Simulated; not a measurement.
ZrS2: response to strain

The parent structure is ZrS2 in the CdI2 type structure (space group P-3m1, No. 164; a = 3.6743 Å, c = 5.8603 Å; layered, stacked along the Cartesian z axis). Axes: x lies along a and z along c of the hexagonal cell.

Strains are applied to the cell and any free atomic positions relax; under biaxial strain the out-of-plane vector relaxes too; under stress the whole cell relaxes.

The values are results of r2SCAN+rVV10 (plane waves to 500 eV, PAW, no SOC), not measurements.

Notes on the quantities. energy relative to the base: free energy F.

| variant | band gap | volume per atom | energy relative to the base |
|---|---|---|---|
| base | 1.17 eV | 22.84 Å³ | 0 meV/atom |
| biaxial strain +0.15 %, plane normal [001], relaxed out of plane | 1.17 eV | [?] | – |
| biaxial strain +4.99 %, plane normal [001], relaxed out of plane | 1.37 eV | 24.52 Å³ | – |
| isotropic strain −0.76 % | 1.08 eV | 22.32 Å³ | +1.8 meV/atom |
| isotropic strain −0.27 % | 1.14 eV | 22.65 Å³ | +0.2 meV/atom |
| uniaxial strain ε_xx = −4.22 % | 0.82 eV | 21.88 Å³ | +20 meV/atom |
| uniaxial strain ε_xx = +1.92 % | 1.21 eV | 23.28 Å³ | +3.6 meV/atom |
| uniaxial strain ε_zz = +5.84 % | 1.38 eV | 24.17 Å³ | [?] |
| uniaxial stress, 3 GPa compression along z | 0.92 eV | 21.78 Å³ | +10 meV/atom |
| uniaxial stress, 8 GPa compression along z | 0.67 eV | 20.94 Å³ | +53 meV/atom |

### Question
Complete the table.

### Answer

- biaxial strain +0.15 %, plane normal [001], relaxed out of plane, volume per atom: 22.89 Å³
- uniaxial strain ε_zz = +5.84 %, energy relative to the base: +6.3 meV/atom

Stability under load was not tested beyond the relaxation.

The program is a quantum-chemistry and plane-wave code.
